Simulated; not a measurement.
Starting geometry of a relaxation of a model of amorphous In$_{9}$Ga$_{9}$Zn$_{9}$O$_{36}$H, as a machine-learned potential (CHGNet) left it. It is a model cell: composition and starting density were chosen by hand, and all elements were melted together. Formal charges leave 1 electron over.

```yaml
crystal:
  lattice:
    - [9.28391, 0.00000, 0.00000]
    - [0.00000, 9.28391, 0.00000]
    - [0.00000, 0.00000, 9.28391]
  atoms:
    - { symbol: In, position: [0.53592, 0.35635, 0.46822] }
    - { symbol: In, position: [0.93841, 0.48291, 0.34873] }
    - { symbol: In, position: [0.44704, 0.09973, 0.80191] }
    - { symbol: In, position: [0.65117, 0.57788, 0.17667] }
    - { symbol: In, position: [0.28763, 0.41841, 0.19151] }
    - { symbol: In, position: [0.78651, 0.96342, 0.64185] }
    - { symbol: In, position: [0.42212, 0.73698, 0.89258] }
    - { symbol: In, position: [0.18225, 0.07467, 0.05162] }
    - { symbol: In, position: [0.15170, 0.48919, 0.78003] }
    - { symbol: Ga, position: [0.38708, 0.82425, 0.19995] }
    - { symbol: Ga, position: [0.40693, 0.96549, 0.51880] }
    - { symbol: Ga, position: [0.14414, 0.81618, 0.71204] }
    - { symbol: Ga, position: [0.76299, 0.15686, 0.92037] }
    - { symbol: Ga, position: [0.28340, 0.61738, 0.45201] }
    - { symbol: Ga, position: [0.64877, 0.66111, 0.55796] }
    - { symbol: Ga, position: [0.55995, 0.45533, 0.83263] }
    - { symbol: Ga, position: [0.16594, 0.24933, 0.46333] }
    - { symbol: Ga, position: [0.85812, 0.66474, 0.86401] }
    - { symbol: Zn, position: [0.74063, 0.85246, 0.34643] }
    - { symbol: Zn, position: [0.84412, 0.17135, 0.30449] }
    - { symbol: Zn, position: [0.96050, 0.37236, 0.01489] }
    - { symbol: Zn, position: [0.66953, 0.91338, 0.04611] }
    - { symbol: Zn, position: [0.52880, 0.20982, 0.13443] }
    - { symbol: Zn, position: [0.13021, 0.67555, 0.08800] }
    - { symbol: Zn, position: [0.84322, 0.36407, 0.64029] }
    - { symbol: Zn, position: [0.09148, 0.94086, 0.36447] }
    - { symbol: Zn, position: [0.05039, 0.14973, 0.75822] }
    - { symbol: O, position: [0.84906, 0.48520, 0.14336] }
    - { symbol: O, position: [0.15540, 0.64736, 0.60196] }
    - { symbol: O, position: [0.21976, 0.06054, 0.47955] }
    - { symbol: O, position: [0.08042, 0.71039, 0.87594] }
    - { symbol: O, position: [0.96460, 0.16479, 0.97571] }
    - { symbol: O, position: [0.35364, 0.65071, 0.10342] }
    - { symbol: O, position: [0.48260, 0.58999, 0.46625] }
    - { symbol: O, position: [0.11080, 0.88924, 0.15948] }
    - { symbol: O, position: [0.81590, 0.17386, 0.72412] }
    - { symbol: O, position: [0.78214, 0.73860, 0.69455] }
    - { symbol: O, position: [0.77392, 0.64339, 0.38946] }
    - { symbol: O, position: [0.88274, 0.98590, 0.40721] }
    - { symbol: O, position: [0.64705, 0.98936, 0.85175] }
    - { symbol: O, position: [0.71426, 0.11380, 0.12954] }
    - { symbol: O, position: [0.77118, 0.32813, 0.43209] }
    - { symbol: O, position: [0.39770, 0.93218, 0.02370] }
    - { symbol: O, position: [0.07205, 0.32383, 0.62833] }
    - { symbol: O, position: [0.48869, 0.14685, 0.57978] }
    - { symbol: O, position: [0.34350, 0.88086, 0.71212] }
    - { symbol: O, position: [0.31960, 0.82393, 0.38675] }
    - { symbol: O, position: [0.32645, 0.19255, 0.17637] }
    - { symbol: O, position: [0.01163, 0.95480, 0.69317] }
    - { symbol: O, position: [0.59203, 0.80295, 0.20664] }
    - { symbol: O, position: [0.91098, 0.47412, 0.82282] }
    - { symbol: O, position: [0.37894, 0.53469, 0.79631] }
    - { symbol: O, position: [0.52437, 0.40029, 0.22895] }
    - { symbol: O, position: [0.60065, 0.87352, 0.52131] }
    - { symbol: O, position: [0.84596, 0.79119, 0.02720] }
    - { symbol: O, position: [0.24245, 0.16255, 0.85367] }
    - { symbol: O, position: [0.63130, 0.61463, 0.93961] }
    - { symbol: O, position: [0.14083, 0.58645, 0.29647] }
    - { symbol: O, position: [0.15454, 0.45242, 0.01163] }
    - { symbol: O, position: [0.30357, 0.39076, 0.43403] }
    - { symbol: O, position: [0.64803, 0.46466, 0.65372] }
    - { symbol: O, position: [0.57819, 0.27331, 0.91569] }
    - { symbol: O, position: [0.03897, 0.27208, 0.30693] }
    - { symbol: H, position: [0.93734, 0.83991, 0.05298] }
```

Level of theory: PBE, scalar-relativistic without spin-orbit coupling (plane waves to 420 eV, PAW). Sampling: the zone centre alone; Fermi-Dirac width 0.02 eV; collinear spin, started from a total moment of 1 μB (the moments died out). One k-point is coarse where levels lie close to the Fermi energy, as here: forces can move by some tenths of an eV/Å on a denser mesh. The cell is held.

Neighbours within In-In 3.12 Å, In-Ga 2.90 Å, In-Zn 2.90 Å, In-O 2.54 Å, In-H 2.08 Å, Ga-Ga 2.68 Å, Ga-Zn 2.68 Å, Ga-O 2.32 Å, Ga-H 1.84 Å, Zn-Zn 2.68 Å, Zn-O 2.56 Å, Zn-H 1.84 Å, O-O 1.58 Å, O-H 1.16 Å, H-H 0.90 Å count as bonded. Two cations that share two anions don't count as bonded, nor two that share one unless they lie closer than In-In 3.04 Å, In-Ga 2.82 Å, In-Zn 2.82 Å, Ga-Ga 2.61 Å, Ga-Zn 2.61 Å, Zn-Zn 2.61 Å.

What does the relaxation do?

The energy falls by 12 meV/atom in 24 steps, and the largest force component goes from 0.28 to 0.028 eV/Å. Self-consistency was reached. Stress components of up to 3.6 GPa stay. Mean coordination at one set of cut-offs (metal atoms count anions alone where O, N, F or Cl are present): In 5.44 to 5.67, Ga 4.56 to 4.56, Zn 4.44 to 4.44, O 3.64 to 3.69, H 1.00 to 1.00.

Which 6 atoms move most, and how (Å, apart from the cell's own change and a common shift)?


```json
[
 {"atom": "H64", "dx": "-0.06", "dy": "0.15", "dz": "-1.17"},
 {"atom": "O31", "dx": "0.81", "dy": "0.09", "dz": "0.10"},
 {"atom": "Ga18", "dx": "-0.47", "dy": "-0.19", "dz": "0.01"},
 {"atom": "O55", "dx": "0.31", "dy": "-0.02", "dz": "-0.31"},
 {"atom": "O49", "dx": "-0.06", "dy": "-0.10", "dz": "0.42"},
 {"atom": "O35", "dx": "0.38", "dy": "0.00", "dz": "0.06"}
]
```
